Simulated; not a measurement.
Gap of wurtzite GaAs, (10-10) cell, strained to GaP (GaAs held in this type, which need not be the stable form; held in plane at the lattice of GaP), on one geometry relaxed at PBE.

Levels used, each named beside its values: r2SCAN (plane waves to 500 eV, PAW); HSE06 (plane waves to 420 eV, PAW). Geometries and values that name no level are of the first. Spin–orbit coupling is left out. Its k-point mesh 8×5×5, Fermi–Dirac width 0.01 eV. HSE06 ran on meshes of its own (5×3×3); its edges and gaps are taken over the mesh and over extra points off it, mostly where PBE has its edges.

```json
[
 {"level": "r2SCAN", "gap (eV)": "…"},
 {"level": "HSE06", "gap (eV)": "0.83"}
]
```

Complete the blanks.


- r2SCAN, gap (eV): 0.48
